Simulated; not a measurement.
We consider cubic perovskite PbTiO₃ (cubic high-temperature phase), described by RPBE (plane waves, PAW).

Numerical settings: plane-wave cutoff 520 eV, 8×8×8 k mesh, Fermi–Dirac smearing 0.01 eV, no spin polarisation, scalar-relativistic PAW data made under PBE.

Energies at three volumes about the minimum:

```csv
V (Å³/atom),E − E_lowest (meV/atom)
12.546,2.64
12.802,0.00
13.058,2.45
```

Question: Fit a parabola by hand: where is the minimum, what lattice constant follows, and what is the bulk modulus?

Answer: Slopes: (0.00 − 2.64)/(12.802 − 12.546) = -10.312 and (2.45 − 0.00)/(13.058 − 12.802) = 9.570 meV/Å³. Curvature E″ = 2 × (9.570 − (-10.312))/(13.058 − 12.546) = 77.664 meV/Å⁶. From the middle of the first interval, the slope vanishes at V0 = 12.6740 − (-10.312)/77.664 = 12.807 Å³/atom. B = V0 E″ = 12.807 × 77.664 meV/Å³ × 0.1602 GPa per meV/Å³ = 159 GPa. With 5 atoms in the cube, a = (5 × 12.807)^(1/3) = 4.001 Å. The full Birch–Murnaghan fit to all volumes gives V0 = 12.802 Å³/atom and B0 = 159 GPa.

Measured, for comparison: lattice constant a 3.93 Å (0 K, cubic phase extrapolated to 0 K; as tabulated in Bilc et al. (2008), arXiv:0805.0753).

Note: the relaxation could not lower the start's symmetry, so the cell can be a saddle point above a distorted one.

The program is a code for electronic structure.
